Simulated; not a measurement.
The work function (top / bottom face where they differ) in a series of structures.

Cell A: a slab of W (bcc, Im-3m) cut along (110), 22 atoms, oblique cell of 6.37 × 5.51 Å (28.7 Å²), symmetry P1, 11.1 Å thick under 16 Å of vacuum, in-plane vectors held at the crystal's; planes from bottom to top: W4 × 5 | O | H; added, foreign or displaced atoms, above the top plane: OH bound through O to 2 W at 2.15 Å; spin state with PBE: run without spin, k-point mesh 9×10×1.
```xyz
22
Lattice="6.3677 0.0000 0.0000 3.1838 4.5026 0.0000 0.0000 0.0000 27.3172" Properties=species:S:1:pos:R:3 pbc="T T T"
W     -0.0739    -0.0762     8.0699
W      3.1097    -0.0754     8.0717
W      1.5196     2.1768     8.0730
W      4.7036     2.1763     8.0698
W      6.2937     2.1752    10.2426
W      3.1089     2.1763    10.2420
W      4.7035    -0.0736    10.2433
W      1.5199    -0.0768    10.2429
W     -0.0757    -0.0730    12.5024
W      3.1081    -0.0760    12.4980
W      1.5221     2.1767    12.4957
W      4.7043     2.1733    12.5033
W      6.2964     2.1985    14.7534
W      3.1042     2.1614    14.7583
W      4.7016    -0.0977    14.7614
W      1.5231    -0.0554    14.7579
W     -0.1083    -0.0962    16.8850
W      3.0857    -0.0991    17.0161
W      1.5199     2.2087    17.0134
W      4.7443     2.2046    16.8616
O      2.2919     1.0407    18.6515
H      2.9286     1.5696    19.1679
```

Cell B: a slab of W (bcc, Im-3m) cut along (110), 7 atoms, oblique cell of 3.18 × 2.76 Å (7.2 Å²), symmetry P1, 11.0 Å thick under 16 Å of vacuum, in-plane vectors held at the crystal's; planes from bottom to top: W × 5 | O | H; added, foreign or displaced atoms, above the top plane: OH bound through O to 2 W at 2.17 Å; spin state with PBE: run without spin, k-point mesh 18×20×1.
```
W5HO
1.0
    3.18384     0.00000     0.00000
    1.59192     2.25131     0.00000
    0.00000     0.00000    27.31721
W O H
5 1 1
Cartesian
 -0.23213  -0.24727   8.07960
  1.35903  -0.24744  10.25368
 -0.23188  -0.24676  12.51386
  1.35759  -0.24386  14.76165
 -0.23026  -0.23274  16.97354
  2.13517   0.87631  18.64442
  2.76430   1.46741  19.11475
```

All numbers come from an electronic-structure code, plane waves with PAW, its PAW set soft_1, cutoff 420 eV, 500 eV for r2SCAN. The structures are at rest with PBE, within the held lattices; other levels are single points on them. Neutral cells; Fermi-Dirac smearing of at most 0.10 eV in the solids, energies taken to zero width. The lattices are those relaxed with PBE, so at other levels the solids can be strained, which adds to the spread. Larger cells are relaxed from a start prepared with the learned potential CHGNet till forces fall under 0.03 eV/Å, which some starts already meet. Cells are local rest points, mostly with their start's symmetry. The runs are scalar-relativistic, without spin-orbit coupling. No Hubbard U is applied. No correction for cell size. A dispersion term ran beside these levels; it doesn't touch the electrons. Vacuum level less Fermi level; the slabs are metallic.

What does r2SCAN give for the work function (top / bottom face where they differ) of each cell (eV)?


```csv
cell,r2SCAN
A,4.19 / 4.85
B,3.45 / 4.86
```

With r2SCAN the top face's value of A exceeds that of B by 0.74 eV.

How do the other levels compare?


```
system          PBE
------  -----------
A       4.15 / 4.78
B       3.36 / 4.79
```

With PBE the top face's value of A exceeds that of B by 0.79 eV.
